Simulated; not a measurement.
# Response to strain in Ce

The parent structure is Ce in the fcc (Cu type) structure (space group Fm-3m, No. 225; a = 4.5898 Å; relaxed with 0.1 eV smearing). Axes: x, y, z lie along the cube axes.

Strains are applied to the cell and any free atomic positions relax; under biaxial strain the out-of-plane vector relaxes too.

The values are results of PBEsol/PAW, no SOC, earlier PAW set, not measurements.

Notes on the quantities. energy relative to the base: free energy F; pressure: mean of the normal stresses, compression positive.

| change | space group | shortest interatomic distance | energy relative to the base | pressure |
|---|---|---|---|---|
| base | Fm-3m (No. 225) | 3.245 Å | 0 meV/atom | 0.0 GPa |
| biaxial strain −0.62 %, plane normal [001], relaxed out of plane | I4/mmm (No. 139) | 3.225 Å | +0.4 meV/atom | 0.3 GPa |
| biaxial strain +2.05 %, plane normal [001], relaxed out of plane | I4/mmm (No. 139) | 3.252 Å | +4.7 meV/atom | -1.0 GPa |
| biaxial strain −1.62 %, plane normal [111], relaxed out of plane | R-3m (No. 166) | 3.193 Å | +5.4 meV/atom | 1.5 GPa |
| isotropic strain −4.66 % | Fm-3m (No. 225) | 3.094 Å | +83 meV/atom | 9.5 GPa |
| isotropic strain −0.61 % | Fm-3m (No. 225) | 3.226 Å | +1.2 meV/atom | 0.9 GPa |
| isotropic strain +0.86 % | Fm-3m (No. 225) | 3.273 Å | +2.3 meV/atom | -1.1 GPa |
| uniaxial strain ε_yy = +1.17 % | I4/mmm (No. 139) | 3.245 Å | +0.7 meV/atom | -0.5 GPa |
| uniaxial strain ε_yy = +5.59 % | I4/mmm (No. 139) | 3.245 Å | +14 meV/atom | -2.3 GPa |
| tensor shear ε_yz = +3.89 % | Immm (No. 71) | ? | ? | 0.3 GPa |

**Question.** What belongs in the blanks?

**Answer.** 
- tensor shear ε_yz = +3.89 %, shortest interatomic distance: 3.119 Å
- tensor shear ε_yz = +3.89 %, energy relative to the base: +27 meV/atom

Open 4f shells without U are poorly described, and the f state was not checked. Whether these cells are dynamically stable was not tested. Starting moments died away, wholly or in part, for the base; another magnetic solution may exist. The final runs are not spin-polarised.
